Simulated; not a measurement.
The reference is Cu in the fcc (Cu type) structure (space group Fm-3m, No. 225; a = 3.577 Å).

The other end (x = 1) is Ni in the fcc (Cu type) structure (space group Fm-3m, No. 225; ferromagnetic): 10.52 Å³/atom, gap zero.

The values are results of plane-wave PAW DFT at the r2SCAN level (unnamed code 500 eV), without spin-orbit coupling, not measurements.

Before the change:

- Largest site moment = 0.00 μB

One thing is altered: Ni replaces 66.7 % of the Cu, ordered in a cell of 3 atoms (starting symmetry P-3m1) and fully relaxed.

Starting cell:

```yaml
crystal:
  lattice:
    - [-1.75582, 0.00000, -1.75582]
    - [1.75582, -1.75582, 0.00000]
    - [-3.51164, -3.51164, 3.51164]
  atoms:
    - { symbol: Ni, position: [0.00000, 0.00000, 0.00000] }
    - { symbol: Ni, position: [0.33333, 0.66667, 0.66667] }
    - { symbol: Cu, position: [0.66667, 0.33333, 0.33333] }
```

Problem. What does the calculation give for the largest site moment after the change?

Solution. The largest site moment goes from zero to 0.70 μB.

Problem. How does this affect the deviation of the volume from the linear?

Solution. The deviation of the volume from the linear (Vegard-type) interpolation amounts to -0.4 %.

The magnetic state is the one reached from the starting moments; the real material's order can differ, and small cells can't hold many antiferromagnetic ones. These are small ordered cells, not random alloys; other orderings at the same x differ. Whether these cells are dynamically stable was not tested. Spin-polarised in the final run: CuNi2 and Ni; the other runs are not.
